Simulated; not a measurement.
KTaO3 under load (space group Cmmm), PBEsol with spin-orbit coupling, rigid bands run with an electronic-structure code. Condition of this run: uniaxial stress along [110] of 2 GPa (compression positive) (the target of the relaxation). Band gap 1.99 eV, N_c = 1.17e19 cm⁻³ and N_v = 3.74e20 cm⁻³ at 300 K, conductivity masses along y (a = (3.98, -0.02, 0.00) Å; b = (-0.02, 3.98, 0.00) Å; c = (0.00, 0.00, 3.99) Å) of 0.473 mₑ (electrons) and 2.09 mₑ (holes). Take k_BT = 0.02585 eV.

### Question
What thermal injection velocity √(2k_BT/πm) limits a ballistic channel along the direction named?

### Answer
7.82e6 cm/s for electrons and 3.72e6 cm/s for holes, a ratio of √(m_h/m_e) = 2.10, for dilute carriers.

### Question
A film of it is 3 nm thick, with its normal along the direction named. Estimate the confinement energies in an infinite well.

### Answer
ħ²π²/(2m t²) = 0.376 eV·nm²/(m/mₑ × t²) gives 88.3 meV for electrons and 20.0 meV for holes, so the gap would widen to about 2.10 eV. Finite barriers and nonparabolic bands lower this, and with several valleys or bands the heaviest mass along the normal sets the lowest level, not this average.

### Question
Find the intrinsic carrier density and the intrinsic Fermi level.

### Answer
n_i = √(N_c N_v) exp(−E_g/2k_BT) = 6.61e19 × exp(−38.49) = 1.3e3 cm⁻³. The level lies (k_BT/2) ln(N_v/N_c) = 45 meV from mid-gap (positive towards the conduction band). Each 0.1 eV added to the gap lowers n_i by a factor of 6.9.

Rigid bands with the computed gap; masses take one relaxation time for all states.
